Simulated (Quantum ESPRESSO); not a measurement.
Worked example: relaxation of the atoms of Al3Sc (L1₂ structure, P1 once its atoms are displaced, 4 atoms in the cell) in Quantum ESPRESSO.

Computed with PBE, GBRV 1.5 ultrasoft (PBE) pseudopotentials (plane waves; Quantum ESPRESSO).

This input was run:

```fortran
&CONTROL
  calculation = 'relax'
  outdir = './tmp/'
  pseudo_dir = './'
  verbosity = 'high'
  forc_conv_thr = 1.2e-03
/
&SYSTEM
  ibrav = 0
  nat = 4
  ntyp = 2
  ecutwfc = 50
  ecutrho = 400
  occupations = 'smearing'
  smearing = 'marzari-vanderbilt'
  degauss = 0.0099958
/
&ELECTRONS
  conv_thr = 7.3e-05
/
&IONS
/
ATOMIC_SPECIES
Sc    44.9559  sc_pbe_v1.uspp.F.UPF
Al    26.9815  al_pbe_v1.uspp.F.UPF
CELL_PARAMETERS {angstrom}
   4.168470000     0.000000000     0.000000000
   0.000000000     4.168470000     0.000000000
   0.000000000     0.000000000     4.168470000
ATOMIC_POSITIONS {angstrom}
Sc   -0.045402975   -0.020521378    0.048579349
Al    0.065344936    2.037214658    1.996184408
Al    2.082330009    0.046136626    2.122389006
Al    2.066198030    2.105644262    0.001317237
K_POINTS {automatic}
6 6 6  0 0 0
```

Output, abridged:

```
     Self-consistent Calculation

     iteration #  1     ecut=    50.00 Ry     beta= 0.70

---- Real-time Memory Report at c_bands before calling an iterative solver
           248 MiB given to the printing process from OS
           106 MiB allocation reported by mallinfo(arena+hblkhd)
------------------

     Threshold (ethr) on eigenvalues was too large:
     Diagonalizing with lowered threshold

---- Real-time Memory Report at c_bands before calling an iterative solver
           323 MiB given to the printing process from OS
           124 MiB allocation reported by mallinfo(arena+hblkhd)
------------------

   [... lines left out ...]

     iteration #  5     ecut=    50.00 Ry     beta= 0.70

---- Real-time Memory Report at c_bands before calling an iterative solver
           332 MiB given to the printing process from OS
           131 MiB allocation reported by mallinfo(arena+hblkhd)
------------------
     c_bands:  1 eigenvalues not converged
     c_bands:  1 eigenvalues not converged
     c_bands:  1 eigenvalues not converged
     c_bands:  1 eigenvalues not converged
     c_bands:  1 eigenvalues not converged
     c_bands:  1 eigenvalues not converged
     c_bands:  1 eigenvalues not converged

     negative rho (up, down):  5.176E-07 0.000E+00
     End of self-consistent calculation

     the Fermi energy is     8.6933 ev

!    total energy              =    -114.57269166 Ry
     estimated scf accuracy    <       0.00000563 Ry
     smearing contrib. (-TS)   =      -0.00085862 Ry
     internal energy E=F+TS    =    -114.57183304 Ry

     convergence has been achieved in   5 iterations

     negative rho (up, down):  5.176E-07 0.000E+00

     Forces acting on atoms (cartesian axes, Ry/au):

     atom    1 type  1   force =     0.01352722    0.00467477   -0.02006335
     atom    2 type  2   force =    -0.01213604    0.00949453    0.02473137
     atom    3 type  2   force =    -0.00242077   -0.00901330   -0.00190734
     atom    4 type  2   force =     0.00102959   -0.00515600   -0.00276069

     Total force =     0.039780     Total SCF correction =     0.009424
   [... lines left out ...]
     the Fermi energy is     8.7016 ev
!    total energy              =    -114.57818191 Ry
     Total force =     0.000775     Total SCF correction =     0.000117
     bfgs converged in   9 scf cycles and   8 bfgs steps
     Final energy             =    -114.5781819150 Ry
   [... lines left out ...]

     File ./tmp/pwscf.bfgs deleted, as requested
Begin final coordinates

ATOMIC_POSITIONS (angstrom)
Sc               0.0001452240       -0.0000113443       -0.0003412939
Al               0.0010663152        2.0848321164        2.0864505109
Al               2.0834481711        0.0005914695        2.0834180452
Al               2.0838102896        2.0830619264       -0.0010572622
End final coordinates

   JOB DONE.
```

The run converged.  The full log also holds: “c_bands:  1 eigenvalues not converged”. The full log also holds: “SCF correction compared to forces is large: reduce conv_thr to get better values”.

Summary of the result:
Free energy E − TS: -1558.9156 eV
Fermi level (on the code's own zero): 8.70 eV
Largest force (vector length): 0.015 eV/Å
Relaxation steps: 8

The starting cell has typed, rounded lattice constants, without a prior relaxation at this level. Its lattice was rescaled by a random factor within 2.5 % of one. For this run, on top of that: atoms moved at random.

Cost on one core of a shared machine: roughly 2 min.
